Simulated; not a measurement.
Here is the system:

```xyz
6
Lattice="4.5072 0.0000 0.0000 0.0000 4.5072 0.0000 0.0000 0.0000 3.0444" Properties=species:S:1:pos:R:3 pbc="T T T"
V      0.0000     0.0000     0.0000
V      2.2536     2.2536     1.5222
O      1.3505     1.3505     0.0000
O      3.1567     3.1567     0.0000
O      0.9031     3.6041     1.5222
O      3.6041     0.9031     1.5222
```

Space group of this cell: P4_2/mnm, rutile. The cell is taken as given; by PBEsol+U its mean pressure is -11.2 GPa.

Signs of the converged moments (0: under 0.4 μB), in the order of the atoms: − − 0 0 0 0.

All runs by the program, plane waves and PAW, couplings at constrained moments in the imposed ferromagnetic order; the base is PBEsol+U (V 3.2 eV), and U stays unless a row says otherwise.

Convention: E = −Σ J_ij e_i·e_j over ordered pairs i ≠ j of unit vectors, so each pair counts twice and J > 0 favours parallel moments.

```csv
run,"moment of V1 (μB, in a sphere of 0.41 times the shortest bond)",J to V1 at 3.04 Å in the base (meV),mean-field T (K),Tyablikov T (K)
base (gap),-0.88,1.6,95,63
LDA in place of PBEsol (gap),[?],[?],[?],[?]
PBE in place of PBEsol (gap),[?],[?],95,63
U_eff moved by +1 eV (gap),-0.89,2.0,98,65
U_eff moved by -1 eV (gap),-0.86,1.0,93,63
lattice scaled by 1.02 (gap),-0.92,2.0,110,74
```

### Question
Some entries are withheld; supply them.

### Answer

- LDA in place of PBEsol (gap), moment of V1 (μB, in a sphere of 0.41 times the shortest bond): -0.87
- LDA in place of PBEsol (gap), J to V1 at 3.04 Å in the base (meV): 1.1
- LDA in place of PBEsol (gap), mean-field T (K): 81
- LDA in place of PBEsol (gap), Tyablikov T (K): 52
- PBE in place of PBEsol (gap), moment of V1 (μB, in a sphere of 0.41 times the shortest bond): -0.87
- PBE in place of PBEsol (gap), J to V1 at 3.04 Å in the base (meV): 1.8
